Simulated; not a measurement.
Base system: an 8-atom supercell of PbSe in the rock salt structure (space group Fm-3m, No. 225; a = 6.218 Å) at its relaxed geometry.

Computed with PBE (PAW; 420 eV plane waves; spin-orbit coupling left out), earlier PAW set.

One neutral defect a cell, atoms relaxed at fixed cell.

One change was made to it. Results:

```csv
quantity,base,after
largest displacement of a host atom from its site in the perfect cell,–,0.13 Å
pressure,0.1 GPa,-0.2 GPa
```

Question: Which change produced these results?
A) Pt on a Pb site
B) Se interstitial (started 2.69 Å from the nearest host atom), symmetric start
C) Se vacancy, symmetric start
D) Sn on a Pb site

Answer: D, Sn on a Pb site. For comparison, the largest displacement of a host atom from its site in the perfect cell in the other runs: Se interstitial (started 2.69 Å from the nearest host atom), symmetric start gives 0.26 Å; Se vacancy, symmetric start gives 0.00 Å (forced by symmetry in this small cell, where each Pb neighbour lies midway between two vacancies); Pt on a Pb site gives 0.61 Å.

The cell is small, so the values are those of an ordered compound at a high defect concentration; dilute-limit values will differ. The mesh was chosen for an insulator and is coarse for the gapless case. Defects with a symmetric start kept the site's symmetry and may sit on a saddle; the others started slightly shaken. Seeded moments were not kept for Sn on a Pb site, Se interstitial (started 2.69 Å from the nearest host atom), Se vacancy and Pt on a Pb site.
